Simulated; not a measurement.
Input:

```xyz
2
Lattice="3.5428 0.0000 0.0000 -1.7714 3.1630 0.0000 0.0000 0.0000 5.7029" Properties=species:S:1:pos:R:3 pbc="T T T"
Y      1.7714     1.0353     4.2772
Y      0.0000     2.1277     1.4257
```

No spin polarisation.

Calculations: PBE/PAW, no spin-orbit coupling. k-mesh 18×18×10 (Γ-centred); smearing 0.1 eV (Fermi–Dirac).

Question: Predict the band gap and pressure.

Answer: 
- Band gap: zero
- Pressure (mean of the normal stresses, compression positive): 1.3 GPa

The cells carry an imposed strain or load. No phonon test of stability was made. The final runs are not spin-polarised. The cell was made from Y in the hcp (Mg type) structure (space group P6_3/mmc, No. 194) by this change: uniaxial strain ε_xx = −3.00 %.
